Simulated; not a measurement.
The starting structures come from a database of crystals and need not be the phases stable at ambient conditions.

Input:

```xyz
2
Lattice="4.2036 0.0000 0.0000 -2.1018 3.6404 0.0000 2.1018 1.2135 3.4322" Properties=species:S:1:pos:R:3 pbc="T T T"
Mg     0.0000     0.0000     0.0000
Te     0.0000     2.4270     1.7161
```

Space group of this cell: Fm-3m, rock salt. The cell is taken as given; by PBEsol its mean pressure is -1.0 GPa.

The current runs along the normal of the first two printed vectors, the (111) plane. All runs by the program, plane waves and PAW, without spin-orbit coupling; the base is PBEsol.

```csv
run,mean pressure (GPa),gap (eV),mid-gap κ (1/Å)
base,-1.0,0.44,0.073
all lengths scaled by 0.98,2.2,…,…
all lengths scaled by 1.02,-3.3,0.41,0.068
lda in place of pbesol,-2.4,0.36,0.066
"lengths across the current scaled by 0.98, ions clamped",1.1,0.39,0.094
"lengths across the current scaled by 1.02, ions clamped",-2.6,0.30,0.059
"lengths along the current scaled by 0.97, ions clamped",0.5,…,…
"lengths along the current scaled by 1.03, ions clamped",-2.2,…,…
```

Question: Some entries are withheld; supply them.

Answer: 
- all lengths scaled by 0.98, gap (eV): 0.47
- all lengths scaled by 0.98, mid-gap κ (1/Å): 0.078
- lengths along the current scaled by 0.97, ions clamped, gap (eV): 0.25
- lengths along the current scaled by 0.97, ions clamped, mid-gap κ (1/Å): 0.057
- lengths along the current scaled by 1.03, ions clamped, gap (eV): 0.32
- lengths along the current scaled by 1.03, ions clamped, mid-gap κ (1/Å): 0.088
